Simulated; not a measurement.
Start from GeS in the GeS type structure (space group Pnma, No. 62; a = 10.661 Å, b = 3.681 Å, c = 4.356 Å; layered, stacked along the Cartesian x axis).

Calculations: PBE-D3(BJ) (plane waves to 420 eV, PAW, no SOC).

For the base:

- Band gap = 1.24 eV

Now apply this change: the layers are restacked (one layer a cell, next layer not shifted, start Pmn2_1; a/√3 is a third of the long diagonal of a hexagonal layer's cell, and shifts in brackets are in units of the in-plane vectors) and relaxed.

Starting cell:

```xyz
4
Lattice="-3.6812 0.0000 0.0000 0.0000 -4.3557 0.0000 0.0000 0.0000 5.3305" Properties=species:S:1:pos:R:3 pbc="T T T"
Ge    -0.9203    -0.5878     0.0000
S     -2.7609    -2.1996     0.2785
S     -0.9203    -0.0217     2.3962
Ge    -2.7609    -2.7656     2.6747
```

Problem. How does this affect the band gap and energy relative to the base?

Solution. The band gap decreases by 0.20 eV, from 1.24 eV to 1.04 eV; the energy grows by 39 meV/atom.

Whether these cells are dynamically stable was not tested. The program warned that a D3 coordination switch lies within reach, so dispersion energies are less smooth here.

The program is a quantum-chemistry and plane-wave code.
